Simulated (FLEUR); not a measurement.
A self-consistent single point of CdF2 (Fm-3m, 3 atoms in the cell) with FLEUR.

Computed with PBEsol, all-electron FLAPW (FLEUR), scalar-relativistic valence with spin-orbit coupling in second variation (FLEUR).

```xyz
3
Lattice="0.0000 2.7208 2.7208 2.7208 0.0000 2.7208 2.7208 2.7208 0.0000" Properties=species:S:1:pos:R:3 pbc="T T T"
Cd     0.0000     0.0000     0.0000
F      1.3604     1.3604     1.3604
F      4.0812     4.0812     4.0812
```

Reference input (self-consistent single point, DFT, PBEsol, all-electron FLAPW (FLEUR), scalar-relativistic valence): Kmax = 4 1/bohr; GmaxXC = 12 1/bohr; xcFunctional = PBEs; jspins = 1; l_soc = F; mode = hist; fermiSmearingEnergy = 0.00073499 Htr; mesh (inpgen div1-3) = 7 7 7; inpgen gamma flag = false; Gmax = 12 1/bohr; numbands = 0; maxIterBroyd = 25. This run's input differs from it in these lines:

```diff
@@ -17,2 +17,3 @@
 &kpt div1=7 div2=7 div3=7 /
+&soc 0.0 0.0 /
 &end /
@@ -30,5 +31,5 @@
       <magnetism jspins="1"/>
-      <soc l_soc="F" theta="0.0" phi="0.0" spav="F"/>
+      <soc l_soc="T" theta="0.0" phi="0.0" spav="F"/>
       <expertModes spex="0" secvar="F"/>
-      <geometryOptimization l_f="T" forcealpha="1.0" forcemix="BFGS" epsdisp="0.00001" epsforce="0.00001"/>
+      <geometryOptimization l_f="F" forcealpha="1.0" forcemix="BFGS" epsdisp="0.00001" epsforce="0.00001"/>
       <ldaU l_linMix="F" mixParam="0.05" spinf="1.0"/>
```

The program printed (abridged):

```
 Iteration:     1   Distance:      15.42106029 me/bohr^3
 Iteration:     2   Distance:      13.37963731 me/bohr^3
 Iteration:     3   Distance:       6.83809195 me/bohr^3
 Iteration:     4   Distance:       5.47131056 me/bohr^3
 Iteration:     5   Distance:       2.94068575 me/bohr^3
   [... 30 lines left out ...]
 Iteration:    36   Distance:       0.00011280 me/bohr^3
 Iteration:    37   Distance:       0.00007864 me/bohr^3
 Iteration:    38   Distance:       0.00010273 me/bohr^3
 Iteration:    39   Distance:       0.00000297 me/bohr^3
 Run finished successfully
 Stop message:
   all done

[file out, last iteration]
             iter=     39
[...]
          total density-effective poten   -9.5196657848E+03
          total charge density-energy d   -1.7231631255E+02
 Updated energy parameters for spin:           1
[...]
 fermi energy and band-weighting factors:
   [... 10 lines left out ...]

[...]
FERMIE:
          first approx. to ef    (T=0)  :   0.041000 htr   (energy of the highest occ. eigenvalue)
          number of occ. states  (T=0)  :       1664
          first approx. to seigv (T=0)  : -34.070587 htr
          sum of weights of occ. states :  32.000000
          sum of semicore charge        :   0.000000 e
FERHIS:  Fermi-Energy by histogram:
          bandgap                     :   0.110178 htr
   [... lines left out ...]
          charge neutrality (T=0)     :   0.000000    (zero if the highest occ. eigenvalue is "entirely" occupied)
 Direct bandgap for spin            1 :   0.12471906857413170       Htr
 ---->    free energy=                     -5792.6804111951 htr
   [... lines left out ...]
 TOTAL FORCE FOR ATOM TYPE=  2  X=  2.571   Y=  2.571   Z=  2.571
                       FX_TOT= 0.000000 FY_TOT= 0.000000 FZ_TOT= 0.000000
No new postions, force convergence required= 0.00001; max force distance= 0.00000
---->    distance of charge densities for spin  1                 it=   39:     0.000003 me/bohr**3
GENERALIZED ANDERSON MIXING: alpha=   0.05000 History-length=14
     ******* it= 39  is completed********
```

The run converged in 39 iterations. Against the reference run the gap on the mesh moves little (3.005 to 2.998 eV).

The starting cell comes from a database of computed structures (which also holds hypothetical and non-ambient phases and stackings), without a prior relaxation at this level. Its lattice was rescaled by a random factor within 2.5 % of one. Values depend on the basis (sphere radii, cutoffs, local orbitals), which need not be converged.

Cost on one core of a shared machine: roughly 2 min.
